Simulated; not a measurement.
Take PbSe in the rock salt structure (space group Fm-3m, No. 225) as the base.

```
CELL_PARAMETERS angstrom
      0.00000     3.10889     3.10889
      3.10889     0.00000     3.10889
      3.10889     3.10889     0.00000
ATOMIC_POSITIONS crystal
  Pb 0.00000 0.00000 0.00000
  Se 0.50000 0.50000 0.50000
```

Cartesian axes are those of the cell as printed.

Calculations: plane-wave PAW DFT at the PBE level (unnamed code 420 eV), scalar-relativistic without spin-orbit coupling.

Base values:

The pressure is -0.01 GPa. The electron mass is 0.15 mₑ along k, 0.12 mₑ across (at L).

One thing is altered: uniaxial strain ε_zz = −1.00 %, all other strain components held at zero, atoms relaxed at fixed cell.

Task: What happens to the pressure?

Result: The pressure (mean of the normal stresses, compression positive) rises by 0.49 GPa, from -0.01 GPa to 0.48 GPa.

Task: What does the calculation give for the electron mass after the change?

Result: The electron mass becomes 0.14 mₑ along k, 0.12 mₑ across (at L) (base: 0.15 mₑ along k, 0.12 mₑ across (at L)).

With Pb present, leaving out spin-orbit coupling can change the band edges. The levels and masses belong to the bands next to the band gap. Effective masses come from finite differences of ±0.01 Å⁻¹. Along k means along the line from Γ to the band edge. Whether these cells are dynamically stable was not tested.
